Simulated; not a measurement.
We look at the formation energy of GaN (wurtzite, P6₃mc) from the elements. Reaction: Ga (Cmce) + 1/2 N2 (gas) → GaN (wurtzite). The sign is products less reactants. The value is per atom of the solid.

GaN (wurtzite, P6₃mc), 4 atoms in the cell, strained: lattice held at the given values, k-point mesh 11×11×6 on the run's own vectors.
```xyz
4
Lattice="3.1889 0.0000 0.0000 -1.5945 2.7617 0.0000 0.0000 0.0000 5.1924" Properties=species:S:1:pos:R:3 pbc="T T T"
Ga     1.5945     0.9206     2.5914
Ga     0.0000     1.8411     5.1876
N      1.5945     0.9206     4.5481
N      0.0000     1.8411     1.9519
```

Ga (Cmce), 4 atoms in the cell, k-point mesh 16×16×14 on the run's own vectors. Conventional cell: a = 4.5914 Å, b = 7.7352 Å, c = 4.5770 Å, α = 90.00°, β = 90.00°, γ = 90.00°.

An isolated N2 molecule (singlet) in a box of 11 × 11 × 13 Å.

Plane-wave PAW calculations with the program, its default PAW set, cutoff 420 eV. The structures are at rest with PBE, within the held lattices; other levels are single points on them. HSE06 runs on coarser k-point meshes, mended by the PBE difference between the two meshes. Some cells are metallic or hold partly filled levels, where a hybrid on a coarse mesh is less sure. Neutral cells; Fermi-Dirac smearing of at most 0.10 eV in the solids, energies taken to zero width. The lattices are those relaxed with PBE or held as stated, so at other levels the solids can be strained, which adds to the spread. A dispersion term (D3(BJ), or D4 for r2SCAN) was computed beside these levels and is taken off wherever the name lacks it. Nuclei at rest; no vibrational terms.

Predict the value from PBE.

-0.44 eV/atom, for Ga (Cmce) + 1/2 N2 (gas) → GaN (wurtzite).

How does the value move with the functional?


```json
[
 {"Level": "HSE06", "value (eV/atom)": "-0.56", "less PBE": "-0.12"}
]
```

The levels span 0.12 eV/atom, from HSE06 (-0.56) to PBE (-0.44).
